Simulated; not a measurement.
**Response to strain in Cu**

The reference is Cu in the fcc (Cu type) structure (space group Fm-3m, No. 225; a = 3.5768 Å; relaxed with 0.1 eV smearing). Axes: x, y, z lie along the cube axes.

Strains are applied to the cell and any free atomic positions relax; under biaxial strain the out-of-plane vector relaxes too.

Calculations: Kohn–Sham DFT with the r2SCAN functional, run with PAW and 500 eV plane waves, no SOC.

Candidates:
(a) biaxial strain +1.25 %, plane normal [111], relaxed out of plane
(b) biaxial strain +2.08 %, plane normal [111], relaxed out of plane
(c) biaxial strain +0.42 %, plane normal [111], relaxed out of plane
(d) biaxial strain +2.50 %, plane normal [111], relaxed out of plane
(e) biaxial strain +0.83 %, plane normal [111], relaxed out of plane

Notes on the quantities. in-plane stress: mean in-plane stress (compression positive).

### Question
Order them by in-plane stress, lowest first.

### Answer
(d) biaxial strain +2.50 %, plane normal [111], relaxed out of plane (-6.6 GPa), (b) biaxial strain +2.08 %, plane normal [111], relaxed out of plane (-5.7 GPa), (a) biaxial strain +1.25 %, plane normal [111], relaxed out of plane (-3.6 GPa), (e) biaxial strain +0.83 %, plane normal [111], relaxed out of plane (-2.5 GPa), (c) biaxial strain +0.42 %, plane normal [111], relaxed out of plane (-1.3 GPa)

No phonon test of stability was made. The final runs are not spin-polarised.
